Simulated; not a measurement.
Checking a run of the unnamed code on Mn3C (Pnma, 16 atoms in the cell). The aim is a self-consistent single point with DFT, PBEsol, plane waves, default PAW files made with PBE.

Cell that was meant: a = 4.9395 Å, b = 6.7042 Å, c = 4.4367 Å, α = 90.00°, β = 90.00°, γ = 90.00°.

Part of the input:

Unnamed-code input:
```yaml
magnetization:
  spin_polarized: true
scf:
  occupations: { method: methfessel_paxton, width: 1.0 }
output:
  forces: true
  eigenvalues: true
```

Output, abridged:

```
WARN basis.ecutwfc = 420 eV, the default
WARN dft: RAYON_NUM_THREADS=1 ignored (pool sized by the plan → 1); use --threads N
   [... lines left out ...]
PAW frozen core: C, regenerated for the run's functional, and the local potential with it
Initial density: superposition of atomic densities (chi_scale 0.1, normalization cell, long waves kept (reshape's long-wave potential 0.00 eV rms))
Starting moments: Σ|m| = 16 μB on 4 of 16 sites
Initial wavefunctions: pseudopotential atomic-orbital guess
Eigensolver: davidson
Functional: x = pbesol(κ = 0.804, μ = 0.12345679012345678), c = pbesol(β = 0.046)
SCF iter   1: F=—  HF=-47424.713475 eV  |F-HF|=—  |Δ(HF+E_count)|=         —  Δρ=2.14e-1 (↑2.14e-1 ↓1.47e-1)  dr2=2.69e1  dr2_m=3.82e1  M=3.055 μB ∫|m|=4.830 μB  β_m=0.30  ethr=3.10e-3  ⟨swp⟩=4.9  Hψ=6129  notcnv=0
Mixer restart at iter 1: flushing history
all-band conjugate gradients solve this SCF's bands
preconditioner: auto → Kerker (q_TF=auto, 2.863 Å⁻¹)
   [... lines left out ...]
SCF iter  26: F=—  HF=-47414.651370 eV  |F-HF|=—  |Δ(HF+E_count)|=  4.58e-10  S|Δr|=    0.00e0  Δρ=6.73e-7 (↑6.73e-7 ↓4.26e-7)  dr2=2.90e-10  dr2_m=3.26e-10  M=0.000 μB ∫|m|=0.001 μB  β_m=0.96  ethr=1.00e-12  ⟨swp⟩=2.0  Hψ=3827  notcnv=0
SCF iter  27: F=-47414.651370 eV  HF=-47414.651370 eV  |F-HF|=8.73e-11  |Δ(HF+E_count)|=  5.17e-10  S|Δr|=    0.00e0  Δρ=3.82e-7 (↑3.82e-7 ↓3.12e-7)  dr2=1.43e-10  dr2_m=1.13e-10  M=0.000 μB ∫|m|=0.000 μB  ethr=1.00e-12  ⟨swp⟩=2.0  Hψ=3951  notcnv=0
SCF 1 converged in 27 iterations: F = -47414.651370 eV  dr2 = 1.43e-10
WARN: the starting moments were not kept: the SCF closed with an absolute magnetisation of 4.2e-4 μB, where they sum to 16 μB in size (4 sites) …
   [... lines left out ...]
Absolute magnetization: 0.0004 μB (∫|ρ↑−ρ↓|, with the PAW one-centre terms)
Free energy (F): -47414.651370 eV
Fermi energy:    20.110185 eV
   [... lines left out ...]
  atom  16  C     -0.04956687     0.00000000    -0.00264817
--- Stress (GPa, compression-positive) ---
      -10.458993       0.000000       0.000000
        0.000000     -13.555015      -0.000000
        0.000000      -0.000000     -12.569662
  P = ⅓ Tr σ = -12.1946 GPa (-121.946 kbar)
  The stress holds the Pulay correction. Without it, at fixed plane waves, as pw.x and ABINIT print it: P = -12.3731 GPa
```

**Question.** Can these results be used? Check the input.

**Answer.** The run is not sound. The fault is a smearing width that is far too large. A width of many tenths of an electronvolt moves electrons far across the Fermi level or the gap, which can wash out magnetic moments. Here the run lost its magnetism, and the pressure and forces are those of a non-magnetic state, though the free energy barely shows it. To fix it, use a width small against the gap or band features. The run converged in 27 iterations without an error; against the sound input the free energy hardly moves (within 1 meV/atom), the pressure goes from -11.30 to -12.19 GPa, the largest force goes from 0.114 to 0.108 eV/Å and the size of the net moment goes from 0.21 to 0.00 μB/atom.

An input that runs soundly differs in these lines (not the only fix; some lines may just follow from the change or write a value another way):
```diff
-  occupations: { method: methfessel_paxton, width: 1.0 }
+  occupations: { method: methfessel_paxton, width: 0.136 }
```

With that input, the run converged in 24 iterations: free energy E − TS (on the zero of these files) -47414.6456 eV; Fermi level (on the code's own zero) 20.14 eV; pressure -11.30 GPa; largest force (vector length) 0.114 eV/Å; size of the cell's spin moment 3.29 μB (DFT, PBEsol, plane waves, default PAW files made with PBE).

On the sound input: the starting cell comes from a database of computed structures (which also holds hypothetical and non-ambient phases and stackings), without a prior relaxation at this level. The moments shrank to a small part of their start, a low-spin state that need not be the lowest. With a pressure of about -11 GPa the cell is away from its equilibrium volume at this level. The unnamed code's pressure includes its estimate of the finite-basis (Pulay) stress. Without a gap this mesh is coarse (it stands for a supercell whose shortest vector is 15 Å).
